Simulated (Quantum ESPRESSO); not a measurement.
**One base run on ScSi2 (P6/mmm, 3 atoms in the cell) and variants with one or more settings moved**

```xyz
3
Lattice="4.0387 0.0000 0.0000 -2.0194 3.4977 0.0000 0.0000 0.0000 3.5961" Properties=species:S:1:pos:R:3 pbc="T T T"
Sc     0.0000     0.0000     0.0000
Si     0.0000     2.3318     1.7981
Si     2.0194     1.1659     1.7981
```

Base run A: PBEsol, PseudoDojo standard norm-conserving (PBESOL) pseudopotentials run with Quantum ESPRESSO 7.5, self-consistent single point.

Its settings: ecutwfc = 80 Ry; occupations = smearing; smearing = fermi-dirac; degauss = 0.0036749 Ry; potentials = {Sc: Sc.upf, Si: Si.upf}; K_POINTS = automatic 6 6 6 0 0 0; conv_thr = 1e-11 Ry; mixing_beta = 0.3.

The starting cell comes from a database of computed structures (which also holds hypothetical and non-ambient phases and stackings), without a prior relaxation at this level. In the base run, with a pressure of about -3 GPa the cell is away from its equilibrium volume at this level.

ΔF is the free energy per atom less that of run A. A dash stands where there is no value to compare (another energy zero or no entropy term, no result, no spin, no clean gap, or a mesh too coarse for one). Absolute energies have different zeros for different potentials, functionals, Hubbard and dispersion terms and are not compared across them.

Runs:
- B: lattice scaled by 0.97; ecutwfc: 80 Ry → 48 Ry (too low a cutoff for these potentials: its ΔF and pressure mix the compression with a large basis-set error, so the small pressure doesn't mark the equilibrium volume)
- C: K_POINTS: automatic 6 6 6 0 0 0 → automatic 8 8 7 0 0 0
- D: 2 x 2 x 1 supercell, mesh divided to match; K_POINTS: automatic 6 6 6 0 0 0 → automatic 3 3 6 0 0 0
- E: degauss: 0.0036749 Ry → 0.0073499 Ry
- F: ecutwfc: 80 Ry → 140 Ry
- G: degauss: 0.0036749 Ry → 0.002205 Ry; K_POINTS: automatic 6 6 6 0 0 0 → automatic 5 5 5 0 0 0
- H: mixing_ndim: default → 20
- I: ecutwfc: 80 Ry → 55 Ry; pseudopotentials: {Sc: Sc.upf, Si: Si.upf} → {Sc: Sc.pbe-spn-kjpaw_psl.1.0.0.UPF, Si: Si.pbe-n-kjpaw_psl.1.0.0.UPF}; ecutrho: default → 440 Ry; input_dft: default → pbesol
- J: mixing_beta: 0.3 → 0.6

```csv
run,ΔF (meV/atom),pressure (GPa),k-points,valence electrons
A,0.00,-3.16,28,19
B,135.8,0.45,28,19
C,2.2,-2.81,40,19
D,0.00,-3.16,12,76
E,-8.8,-3.12,28,19
F,-0.29,-3.15,28,19
G,-5.1,-2.91,15,19
H,0.00,-3.16,28,19
I,–,-3.43,28,19
J,0.00,-3.16,28,19
```

Run E against A: The free energy falls by 8.8 meV/atom and the pressure stays near -3.12 GPa while the zz stress (positive for compression) goes from -2.87 to -2.55 GPa. The denser mesh of run C alone moves the pressure from -3.16 to -2.81 GPa, so the 6 x 6 x 6 mesh isn't converged for stresses and this shift may not be a pure effect of the smearing.

Run G against A: The free energy drops by 5.1 meV/atom and the pressure goes from -3.16 to -2.91 GPa. The drop comes from the coarser mesh, since narrower Fermi-Dirac smearing alone would raise the free energy.
